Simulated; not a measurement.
An unnamed-code run: V2GeC; PBEsol (unnamed code), scalar-relativistic without spin-orbit coupling.

Input:

Unnamed-code input:
```yaml
crystal:
  lattice:
    - [2.968977835, 0, 0]
    - [-1.4844889175, 2.5712102284, 0]
    - [0, 0, 12.0868517174]
  atoms:
    - { symbol: V, position: [0.6666666667, 0.3333333333, 0.5881357202] }
    - { symbol: V, position: [0.3333333333, 0.6666666667, 0.4118642798] }
    - { symbol: V, position: [0.3333333333, 0.6666666667, 0.0881357202] }
    - { symbol: V, position: [0.6666666667, 0.3333333333, 0.9118642798] }
    - { symbol: Ge, position: [0.6666666667, 0.3333333333, 0.25] }
    - { symbol: Ge, position: [0.3333333333, 0.6666666667, 0.75] }
    - { symbol: C, position: [0, 0, 0.5] }
    - { symbol: C, position: [0, 0, 0] }
basis: { ecutwfc: 420, ecutrho_ratio: 4, xc_grid: 2, fft_grid_basis: typed }
kpoints: { mp_grid: { grid: [18, 18, 4] } }
hamiltonian:
  xc: pbesol
  dispersion: none
  pseudopotentials: { kind: paw }
scf: { occupations: { method: fermi_dirac, width: 0.05 }, convergence: { dr2_threshold: 0.0000000008 } }
output: { forces: true, stress: true }
```

Output:

```
WARN dft: RAYON_NUM_THREADS=2 ignored (pool sized by the plan → 2); use --threads N
Pseudopotentials: kind: paw
Pseudopotential: V, paw, valence charge 13
Pseudopotential: Ge, paw, valence charge 14
Pseudopotential: C, paw, valence charge 4
Functional definition: PBEsol
Crystal: 8 atoms, lattice volume = 92.269 Å³
Basis set: ecut = 420 eV, 1733 PW (Γ), exchange–correlation on 40×40×162 points (8 copies of the dense FFT grid, shifted against one another)
Bands: 52, of which v1, the nominal top of the filled ones, is band 44 counted from 1 (43 counted from 0)
Symmetry: 24 space group operations
Space group: P63/mmc (ITA 194), of the structure as read, at distance tolerance 4.5e-5 Å
k-points: 111 of 1296
PAW frozen core: V, regenerated for the run's functional, and the local potential with it
PAW frozen core: Ge, regenerated for the run's functional, and the local potential with it
PAW frozen core: C, regenerated for the run's functional, and the local potential with it
Initial density: superposition of atomic densities (neutral atoms: chi_scale 0, normalization atom), corrected by the library's trained network
Initial wavefunctions: pseudopotential atomic-orbital guess
Eigensolver: davidson
Functional: x = pbesol(κ = 0.804, μ = 0.12345679012345678), c = pbesol(β = 0.046)
SCF iter   1: F=—  HF=-20546.190265 eV  |F-HF|=—  |Δ(HF+E_count)|=         —  Δρ=9.22e-3  dr2=5.39e-2  ethr=1.77e-3  ⟨swp⟩=5.4  Hψ=18553  notcnv=0
all-band conjugate gradients solve this SCF's bands
preconditioner: auto → Kerker (q_TF=auto, 2.707 Å⁻¹)
SCF iter   2: F=—  HF=-20546.177925 eV  |F-HF|=—  |Δ(HF+E_count)|=   1.23e-2  Δρ=3.76e-3  dr2=8.05e-3  ethr=6.13e-5  ⟨swp⟩=2.6  Hψ=10792  notcnv=0
SCF iter   3: F=—  HF=-20546.176180 eV  |F-HF|=—  |Δ(HF+E_count)|=   1.74e-3  Δρ=1.05e-3  dr2=5.88e-4  ethr=9.15e-6  ⟨swp⟩=2.0  Hψ=7750  notcnv=0
SCF iter   4: F=—  HF=-20546.176118 eV  |F-HF|=—  |Δ(HF+E_count)|=   6.25e-5  Δρ=3.03e-4  dr2=1.33e-4  ethr=6.69e-7  ⟨swp⟩=2.6  Hψ=10156  notcnv=0
SCF iter   5: F=—  HF=-20546.176105 eV  |F-HF|=—  |Δ(HF+E_count)|=   1.29e-5  Δρ=1.21e-4  dr2=3.12e-5  ethr=1.51e-7  ⟨swp⟩=2.0  Hψ=8813  notcnv=0
SCF iter   6: F=—  HF=-20546.176093 eV  |F-HF|=—  |Δ(HF+E_count)|=   1.15e-5  Δρ=3.37e-5  dr2=2.69e-6  ethr=3.55e-8  ⟨swp⟩=2.0  Hψ=8865  notcnv=0
SCF iter   7: F=—  HF=-20546.176097 eV  |F-HF|=—  |Δ(HF+E_count)|=   3.78e-6  Δρ=1.63e-5  dr2=2.23e-7  ethr=3.06e-9  ⟨swp⟩=2.0  Hψ=8916  notcnv=0
SCF iter   8: F=—  HF=-20546.176097 eV  |F-HF|=—  |Δ(HF+E_count)|=   1.61e-8  Δρ=2.60e-6  dr2=6.53e-9  ethr=2.53e-10  ⟨swp⟩=2.0  Hψ=7295  notcnv=0
SCF iter   9: F=—  HF=-20546.176097 eV  |F-HF|=—  |Δ(HF+E_count)|=  2.80e-10  Δρ=1.54e-6  dr2=2.24e-9  ethr=1.00e-12  ⟨swp⟩=4.4  Hψ=18287  notcnv=0
SCF iter  10: F=-20546.176097 eV  HF=-20546.176097 eV  |F-HF|=3.64e-11  |Δ(HF+E_count)|=  1.78e-10  Δρ=2.43e-7  dr2=5.03e-11  ethr=1.00e-12  ⟨swp⟩=4.0  Hψ=17841  notcnv=0
SCF 1 converged in 10 iterations: F = -20546.176097 eV  dr2 = 5.03e-11
SCF converged after 10 iterations
Free energy (F): -20546.176097 eV
Harris-Foulkes:  -20546.176097 eV  (|F-HF|=3.64e-11)
Internal energy: -20546.132707 eV  (E = F + TS)
E sigma→0 (E₀):  -20546.154402 eV
Entropy (-TS):   -0.043390 eV (-5.424 meV/atom)
Fermi energy:    16.439907 eV
--- Per-component energies (eV) ---
  E_band       = -649.757072
  E_kinetic    = 1759.799239
  E_local      = -7644.211022  (includes V_loc(G=0)·N_el)
  E_nonlocal   = 713.727431
  E_hartree    = 3433.444882
  E_xc         = -771.631322
  E_vxc        = -918.657721  (∫ρ·V_xc dr)
  E_paw        = -8492.979568  (= ΣΔE_a)
  E_vpaw       = -1427.306771  (= ΣTr[D̂ρ^β])
  E_aug_tail   = 0.001658  (compensation charges beyond the density's cutoff)
  E_ewald      = -9546.760795
  E_core_change = 2.476790  (= ΣΔE_core)
  E_smearing   = -0.043390  (= −TS)
  E_closure    = -0.000000  (closes the sum)
  Σ components = -20546.176097   (vs F -20546.176097, Δ=0.00e0)
  [band-id]    e_kinetic+e_local+e_nonlocal+2·e_hartree+e_vxc+e_vpaw+e_augmentation_tail = -649.757421   (vs E_band -649.757072, Δ=-3.50e-4)
--- Forces (eV/Å), atoms counted from 1 ---
  atom   1  V     -0.00000000     0.00000000     0.00004919
  atom   2  V      0.00000000    -0.00000000    -0.00004919
  atom   3  V     -0.00000000    -0.00000000     0.00004919
  atom   4  V     -0.00000000     0.00000000    -0.00004919
  atom   5  Ge     0.00000000     0.00000000    -0.00000000
  atom   6  Ge     0.00000000     0.00000000     0.00000000
  atom   7  C     -0.00000000     0.00000000    -0.00000000
  atom   8  C      0.00000000     0.00000000     0.00000000
  max |Σ_I F_I| component: 1.20e-16 eV/Å
--- Stress (GPa, compression-positive) ---
        0.002303       0.000000      -0.000000
        0.000000       0.002303       0.000000
       -0.000000       0.000000      -0.005798
  P = ⅓ Tr σ = -0.0004 GPa (-0.004 kbar)
  The stress holds the Pulay correction. Without it, at fixed plane waves, as pw.x and ABINIT print it: P = -0.1812 GPa
  The stress includes an estimate of the error left by incomplete SCF convergence (largest component 0.0002 GPa).
--- Band table ---
  band table: none
```

Whether these cells are dynamically stable was not tested. Starting moments died away, wholly or in part, for the base; another magnetic solution may exist. The final runs are not spin-polarised. The cell is V₂GeC (space group P6_3/mmc, No. 194; a cell from a computed database, its experimental status unchecked).
